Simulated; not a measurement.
Take HgTe in the zinc blende structure (space group F-43m, No. 216; a = 6.573 Å) as the base. Axes: x, y, z lie along the cube axes.

All numbers come from r2SCAN, PAW, 500 eV (no SOC).

Before the change:

The volume per atom comes out as 35.49 Å³ and the band gap comes out as zero.

Now apply this change: biaxial strain +2.50 %, plane normal [001], relaxed out of plane (Cartesian); in-plane vectors clamped, the third vector and the atoms free.

### Question
Estimate the effect on the energy relative to the base.

### Answer
The energy grows by 4.8 meV/atom.

### Question
How does this affect the volume per atom?

### Answer
The volume per atom grows by 0.48 Å³ to 35.97 Å³.

### Question
What happens to the band gap?

### Answer
It stays under 0.05 eV and so still counts as zero here. But the strain does split the band edges, which touch at Γ in the base: at Γ they are now 0.18 eV apart.

With Hg and Te present, leaving out spin-orbit coupling can change the band edges. Stability against distortions was not tested. All final runs are without spin polarisation. Gaps under 0.05 eV, about the width of the smearing, are given as zero. The zero or small gap of HgTe can change with the level of theory.
